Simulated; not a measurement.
The parent structure is TiC in the rock salt structure (space group Fm-3m, No. 225; a = 4.3331 Å; relaxed with 0.1 eV smearing). Axes: x, y, z lie along the cube axes.

The values are results of PBE (PAW; 420 eV plane waves; scalar-relativistic without spin-orbit coupling), not measurements.

For the base:

| Item | Result |
|---|---|
| Shortest interatomic distance | 216.7 pm |
| Pressure | 0.0 GPa |

Now apply this change: compressive biaxial strain of 2.08 % in the plane normal to [111], as in epitaxy on a mismatched substrate; the out-of-plane cell vector and the atoms relax.

### Question
What does the calculation give for the out-of-plane strain, shortest interatomic distance, energy relative to the base and pressure after the change?

### Answer
The out-of-plane strain amounts to +1.21 %; the shortest interatomic distance decreases by 2.11 pm, from 216.7 pm to 214.5 pm; the energy grows by 15 meV/atom; the pressure (mean of the normal stresses, compression positive) goes from zero to 8.0 GPa.

No phonon test of stability was made. The final runs are not spin-polarised.
